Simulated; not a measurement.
Surface: beta-cristobalite SiO2(100) with geminal silanols, 2x2 cell, lowest Si atoms H-capped and held; cell 10.3 x 10.3 Å; in-plane lattice constant set by hand; about 5 Å thick over the host's atoms, 20 atoms held. These are PBE-D3(BJ) (plane waves to 420 eV, PAW) values and carry that method's errors. Sampling: 1x1x1 k points. The slab states were run without spin polarisation. A thicker slab, a larger cell or a denser mesh can move such energies by a tenth of an eV or more. All energies are electronic energies at 0 K, without vibrations.

Step: the surface fragment of TMG exchanges a second ligand with a neighbouring O-H group, starting from the surface left by an earlier step (TMG exchanges a ligand with a surface O-H group and alkane forms), after CH4 has left. Start, atoms near the reaction:…

```
atom     x (Å)  y (Å)  z (Å)
------  ------  -----  -----
Si(1)    0.345  5.454  5.717
Si(3)    5.644  5.391  5.746
O(14)   -0.274  4.238  4.811
O(15)    0.541  6.834  4.884
O(40)    1.900  5.018  6.181
H(41)    2.129  4.085  6.039
O(42)   -0.559  5.679  7.042
O(50)    4.867  5.719  7.088
Ga(a0)   3.183  5.741  7.891
C(a1)    2.944  4.175  9.037
H(a2)    1.890  4.043  9.308
H(a3)    3.303  3.275  8.521
H(a4)    3.531  4.289  9.958
C(a5)    2.488  7.583  7.844
H(a6)    2.975  8.209  8.601
H(a7)    2.728  7.974  6.846
H(a8)    1.403  7.577  8.014
```

An image on its path:

```
atom     x (Å)  y (Å)  z (Å)
------  ------  -----  -----
Si(1)    0.420  5.448  5.720
Si(3)    5.661  5.377  5.715
O(14)   -0.265  4.205  4.864
O(15)    0.515  6.805  4.824
O(40)    1.956  5.132  6.111
H(41)    2.279  4.107  7.573
O(42)   -0.517  5.707  7.038
O(50)    4.835  5.700  7.062
Ga(a0)   3.061  5.928  7.360
C(a1)    2.690  3.663  8.506
H(a2)    1.813  3.497  9.134
H(a3)    3.147  2.744  8.135
H(a4)    3.453  4.205  9.084
C(a5)    2.470  7.452  8.417
H(a6)    2.734  7.404  9.479
H(a7)    2.978  8.320  7.976
H(a8)    1.382  7.536  8.316
```

Task: Which atoms feel the largest forces, and does the image come before the top or after it?

Result: 
```json
[
 {"atom": "H(41)", "Fx": "0.17", "Fy": "-0.22", "Fz (eV/Å)": "0.42"},
 {"atom": "Ga(a0)", "Fx": "-0.06", "Fy": "0.16", "Fz (eV/Å)": "-0.29"},
 {"atom": "H(a3)", "Fx": "0.06", "Fy": "-0.24", "Fz (eV/Å)": "0.20"}
]
```
The image lies after the top, +0.05 eV over the start.

Here TMG is trimethylgallium. The cristobalite slab is an idealised model of a hydroxylated silica surface, not a relaxed bulk phase.
